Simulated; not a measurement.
**LiH, response to strain**

Take LiH in the rock salt structure (space group Fm-3m, No. 225; a = 4.004 Å) as the base. Axes: x, y, z lie along the cube axes.

Strains are applied to the cell and any free atomic positions relax; under biaxial strain the out-of-plane vector relaxes too; under stress the whole cell relaxes.

Method: r2SCAN, scalar-relativistic without spin-orbit coupling, earlier PAW set.

Notes on the quantities. pressure: mean of the normal stresses, compression positive.

| case | volume per atom | pressure | band gap | electron mass | gap character |
|---|---|---|---|---|---|
| base | 8.02 Å³ | 0.00 GPa | 3.63 eV | 0.13 mₑ along k, 0.98 mₑ across (at X) | direct at X |
| biaxial strain +1.80 %, plane normal [001], relaxed out of plane | 8.27 Å³ | -1.01 GPa | 3.42 eV | 0.13 mₑ along k, 0.98 mₑ across (at X) | indirect, M → X |
| biaxial strain +1.90 %, plane normal [001], relaxed out of plane | 8.28 Å³ | -1.06 GPa | 3.41 eV | 0.13 mₑ along k, 0.98 mₑ across (at X) | indirect, M → X |
| isotropic strain +1.76 % | 8.45 Å³ | -1.74 GPa | 3.66 eV | 0.13 mₑ along k, 0.98 mₑ across (at X) | direct at X |
| isotropic strain +3.85 % | 8.99 Å³ | -3.39 GPa | 3.69 eV | 0.14 mₑ along k, 0.98 mₑ across (at X) | direct at X |
| uniaxial strain ε_yy = −2.18 % | 7.85 Å³ | 0.86 GPa | 3.40 eV | 0.13 mₑ along k, 0.98 mₑ across (at X) | indirect, M → X |
| uniaxial strain ε_yy = −0.84 % | 7.96 Å³ | 0.31 GPa | 3.54 eV | 0.13 mₑ along k, 0.98 mₑ across (at X) | indirect, M → X |
| uniaxial stress, 5 GPa compression along x | ? | – | ? | ? | indirect, M → X |

### Question
Complete the table.

### Answer

- uniaxial stress, 5 GPa compression along x, volume per atom: 7.73 Å³
- uniaxial stress, 5 GPa compression along x, band gap: 3.03 eV
- uniaxial stress, 5 GPa compression along x, electron mass: 0.12 mₑ along k, 0.98 mₑ across (at X)

Masses are band curvatures over ±0.01 Å⁻¹ around the edge. Along k means along the line from Γ to the band edge. Beyond what the load breaks, stability against distortions was not tested. Labels are those of the standard path for the cell's own space group.
